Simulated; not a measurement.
Take InAs in the zinc blende structure (space group F-43m, No. 216) as the base.

```
InAs
1.0
    0.00000     3.09316     3.09316
    3.09316     0.00000     3.09316
    3.09316     3.09316     0.00000
As In
1 1
Cartesian
  4.63974   4.63974   4.63974
  0.00000   0.00000   0.00000
```

The other end (x = 1) is InP in the zinc blende structure (space group F-43m, No. 216): 26.46 Å³/atom, gap 0.44 eV.

Method: PBE, PAW, cutoff 420 eV, spin-orbit coupling left out.

Base values:

The volume per atom is 29.59 Å³.

Now apply this change: P replaces 25.0 % of the As, ordered in a cell of 8 atoms (starting symmetry P-4m2) and fully relaxed.

Tabulated Pauling electronegativity and covalent radius: As 2.18, 1.19 Å; P 2.19, 1.07 Å.

Starting cell:

```
CELL_PARAMETERS angstrom
      0.00000    -3.06559    -3.06559
      0.00000    -3.06559     3.06559
    -12.26238     0.00000     0.00000
ATOMIC_POSITIONS crystal
  As 0.50000 0.00000 0.62500
  As 0.00000 0.50000 0.37500
  P  0.50000 0.00000 0.12500
  As 0.00000 0.50000 0.87500
  In 0.00000 0.00000 0.00000
  In 0.50000 0.50000 0.75000
  In 0.00000 0.00000 0.50000
  In 0.50000 0.50000 0.25000
```

**Question.** What does the calculation give for the mean first-shell distances after the change?

**Answer.** The mean first-shell distances amounts to As–In 2.670 Å (end compound 2.679 Å), P–In 2.608 Å (end compound 2.581 Å).

**Question.** What does the calculation give for the volume per atom after the change?

**Answer.** The volume per atom drops by 0.81 Å³, from 29.59 Å³ to 28.78 Å³.

These are small ordered cells, not random alloys; other orderings at the same x differ. Whether these cells are dynamically stable was not tested. The final runs are not spin-polarised.
